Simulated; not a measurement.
## Ir: energy against strain

Ir (fcc, Fm-3m, 14.508 Å³/atom at rest, cube axes along x, y and z) under a strain ε along a cube axis (axis z), the other axes held. PBE in a plane-wave DFT program (PAW, default set), 420 eV, 29×29×29 Γ-centred mesh, Fermi-Dirac smearing 0.10 eV; ions are relaxed within the symmetry of each cell.

Here s stands for strain and y for E less E0.

```csv
strain (%),E less E0 (meV/atom)
-1.50,5.71
-1.00,2.41
-0.50,0.52
0.00,0.00
0.50,0.80
1.00,2.88
1.50,6.19
3.00,?
```

Taking a parabola for y over the 7 complete rows: Least squares gives y = 0.000 + 0.1900·s + 2.6448·s². Residuals (row less fit): 0.044, -0.045, -0.046, 0.000, 0.044, 0.045, -0.046; standard error 0.055 (degrees of freedom: 4). Twice the quadratic coefficient over the volume, 2 × 2.6448 meV × 10⁴ × 0.1602 / 14.508 Å³, is the elastic constant C11 = 584 ± 5 GPa.

### Question
Estimate the missing y (s = 3.00); what did the run itself give?

### Answer
y = 0.000 + 0.1900 × 3.0 + 2.6448 × 3.0² = 24.373 meV/atom. The calculation gives 23.15 meV/atom, 1.223 meV/atom below the prediction (5.3 % of the range of y in the table). The row lies outside the fitted rows, so this is an extrapolation. From the scatter of the fitted rows alone, a prediction at this place has a standard error of 0.211 meV/atom, so the miss is 5.8 times that.

One order more, fitted to all 13 runs of the series, follows each within 0.01, so the miss is the next term of a smooth law. In a metal these values are sensitive to mesh and smearing; energies are taken to zero smearing, stresses follow the free energy. Rows are the converged runs of the series near zero and its far end; series whose fitted rows scatter by over a few per cent of the range, as at a crossing or softening among them, aren't shown in this form. Most that stay on the fit to the last digits aren't either.
